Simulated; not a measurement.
The starting structures come from a database of crystals and need not be the phases stable at ambient conditions.

# Evanescent states of MgZnO₂ (R-3m, not sure to be the ambient phase, 4 atoms a cell, 9.9 Å³ an atom, -6 GPa at this level) along the normal of (110)

Computed with PBEsol (plane waves, PAW).

No gap correction and no spin-orbit coupling.

Energies count from the valence-band top; κ is the least over a 6×6 mesh across the current.

| E (eV) | κ (1/Å) | where |
|---|---|---|
| 0.06 | 0.084 | off Γ |
| 0.18 | 0.142 | off Γ |
| 0.30 | 0.179 | off Γ |
| 0.42 | 0.208 | off Γ |
| 0.54 | ? | Γ |
| 0.66 | ? | Γ |
| 0.78 | ? | Γ |
| 0.90 | ? | Γ |
| 1.02 | ? | Γ |
| 1.14 | ? | Γ |
| 1.26 | ? | Γ |
| 1.38 | ? | Γ |
| 1.50 | ? | Γ |
| 1.62 | ? | Γ |
| 1.74 | ? | Γ |
| 1.86 | 0.160 | Γ |
| 1.98 | 0.140 | Γ |
| 2.10 | 0.115 | Γ |
| 2.22 | 0.077 | Γ |

Q: Complete the blanks.

A: 
- 0.54, κ (1/Å): 0.221
- 0.66, κ (1/Å): 0.223
- 0.78, κ (1/Å): 0.224
- 0.90, κ (1/Å): 0.224
- 1.02, κ (1/Å): 0.222
- 1.14, κ (1/Å): 0.218
- 1.26, κ (1/Å): 0.213
- 1.38, κ (1/Å): 0.207
- 1.50, κ (1/Å): 0.199
- 1.62, κ (1/Å): 0.188
- 1.74, κ (1/Å): 0.176
